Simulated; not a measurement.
System: O vacancy in rutile GeO2 (charge state +2). All values below come from PBE, PAW (plane waves to 420 eV).

Settings: 72 host sites, the relaxed PBE lattice, one k-point at (0.250, 0.250, 0.250), smearing 0.01 eV, spin-restricted, no image-charge correction. No zero-point or tunnelling terms. The charge state is imposed; whether it is stable for some Fermi level was not computed. Forms of the defect that were not tried may lie lower.

Barriers: single points on a 2×2×2 k-point mesh shifted by half a step at the bands' geometries.

The step: a nearby O atom hops onto the vacant site; the atom moves 2.87 Å along (0.00, 0.00, -0.99) of the unit cell; the moving atom starts with neighbours Ge at 1.87, Ge at 1.88, Ge at 1.96 Å and ends with Ge at 1.87, Ge at 1.88, Ge at 1.96 Å.

Question: Estimate the migration barrier of this step that PBE, PAW returns for this input.

Answer: 263 kJ/mol, the same both ways. At the saddle the moving atom has neighbours Ge at 1.72 Å. The saddle point's order was not checked, and it lies on a symmetry element of the cell, where a band can be held.
